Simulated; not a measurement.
# CdSe: response to strain

Take CdSe in the wurtzite structure (space group P6_3mc, No. 186; a = 4.3019 Å, c = 7.0210 Å) as the base.

Strains are applied to the cell and any free atomic positions relax.

Computed with PBEsol, PAW, 420 eV (spin-orbit coupling left out).

Notes on the quantities. energy relative to the base: free energy F; pressure: mean of the normal stresses, compression positive.

```tsv
variant	energy relative to the base	pressure	band gap	shortest interatomic distance
base	0 meV/atom	0.00 GPa	0.54 eV	2.633 Å
isotropic strain −3.00 %	___	___	___	2.554 Å
isotropic strain −2.40 %	+26 meV/atom	4.48 GPa	0.69 eV	2.570 Å
isotropic strain −1.80 %	+14 meV/atom	3.21 GPa	0.65 eV	2.585 Å
isotropic strain −1.20 %	+6.2 meV/atom	2.05 GPa	0.61 eV	2.601 Å
isotropic strain −0.60 %	+1.5 meV/atom	0.98 GPa	0.58 eV	2.617 Å
```

Complete the table.


- isotropic strain −3.00 %, energy relative to the base: +41 meV/atom
- isotropic strain −3.00 %, pressure: 5.87 GPa
- isotropic strain −3.00 %, band gap: 0.73 eV

Gaps are read on the SCF mesh and a high-symmetry path. No phonon test of stability was made.
